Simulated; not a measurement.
## Effect of Co → P on Co

Take Co (space group Fd-3m, No. 227; a = 6.4091 Å; ferromagnetic; a cell from a computed database, its experimental status unchecked) as the base.

It is then changed as follows: P takes the place of Co on all its sites; the structure is relaxed again.

Calculations: PBEsol, without spin-orbit coupling. Settings: 12×12×12 k-points, 0.05 eV Fermi–Dirac smearing, for the changed cell.

| quantity | base | changed | shift |
|---|---|---|---|
| volume per atom | 10.97 Å³ | 14.39 Å³ | +3.42 Å³ |
| density | 8.92 g/cm³ | 3.57 g/cm³ | -5.35 g/cm³ |
| lattice parameter a | 6.409 Å | 7.017 Å | +0.6074 Å |
| space group | Fd-3m (No. 227) | Fd-3m (No. 227) | – |
| shortest interatomic distance | 2.266 Å | 2.481 Å | +0.215 Å |
| band gap | zero | zero | – |

The magnetic state is the one reached from the starting moments; the real material's order can differ, and small cells can't hold many antiferromagnetic ones. Whether these cells are dynamically stable was not tested. As relaxed here, P is a hypothetical phase, not in the database extracts checked. This is not the structure that Co has at room temperature and ambient pressure.
